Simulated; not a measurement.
Consider a 16-atom cell of (Co,Rh)Si started in the FeSi (B20) type structure, site fractions Co 0.750, Rh 0.250, short-range order -0.11 in the first shell of the mixed sites (0 is random, a negative value favours unlike neighbours), space group P1 at the end. Its start:

```xyz
16
Lattice="4.5081 0.0018 4.5086 0.0013 4.5079 4.5091 -0.0039 -4.5095 4.5107" Properties=species:S:1:pos:R:3 pbc="T T T"
Co     3.8587    -1.5952     6.0698
Co     3.8388    -1.5899    10.6354
Rh     2.9186    -2.9359     8.3594
Co     2.9000     1.6256     8.3853
Rh     1.5769    -0.6139     7.4097
Co     1.5907    -0.6833     2.9272
Co     0.6908    -3.8497     5.2197
Co     0.6186     0.6701     5.1430
Si     0.6268     1.4929     2.9174
Si     0.7307     1.6242     7.4231
Si     1.5210    -1.5828     5.1758
Si     1.5192     2.9698     5.2992
Si     2.9581     0.6769    10.5099
Si     3.0324     0.7191     6.0683
Si     3.8800    -0.6789     8.3229
Si     3.7826     3.7521     8.3614
```

The mixing enthalpy is taken against the end members in the FeSi (B20) type type (which need not be the stable form of CoSi and RhSi), relaxed in the same cell and mesh.

Computed with PBE (plane waves to 420 eV, PAW). Spin–orbit coupling is left out; the runs are not spin-polarised. Its k-point mesh 7×6×6, Fermi–Dirac width 0.05 eV.

```tsv
end member	weight	volume per atom (Å³)
CoSi	0.750	10.87
RhSi	0.250	13.13
```

Task: Predict the alloy's volume, bond lengths and mixing enthalpy.

Result: 
```
Item                                                                                              Result
----------------------------------------------------------  --------------------------------------------
volume per atom                                                                                 11.50 Å³
Co–Si bonds                                                 2.404 Å on average, from 2.288 to 2.573 (42)
Rh–Si bonds                                                 2.466 Å on average, from 2.384 to 2.567 (14)
mixing enthalpy per site of the mixed sublattice                                                  53 meV
departure of the mean lattice parameter from Vegard's line                                        +0.3 %
```
